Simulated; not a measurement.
System: SiF₄ (I-43m, No. 217, 5 atoms in the cell). Method: PBE-D4 (PAW).

Numerical settings: plane-wave cutoff 520 eV, 10×10×10 k mesh, Fermi–Dirac smearing 0.01 eV, scalar-relativistic PAW data made under PBE.

Computed at the level's own relaxed cell.

```xyz
5
Lattice="-2.7294 2.7294 2.7294 2.7294 -2.7294 2.7294 2.7294 2.7294 -2.7294" Properties=species:S:1:pos:R:3 pbc="T T T"
Si     0.0000     0.0000     0.0000
F      1.8194     1.8194     1.8194
F      0.9100     0.9100    -0.9100
F      0.9100    -0.9100     0.9100
F     -0.9100     0.9100     0.9100
```

Question: List the 17 lowest band energies at Γ above −25 eV (eV, relative to the valence band maximum), grouping those that round alike.

Answer: At Γ: -21.39, -20.32 (×3), -4.66, -3.28 (×3), -1.06 (×2), -0.84 (×3), -0.57 (×3), 7.80.

The program is an electronic-structure code.
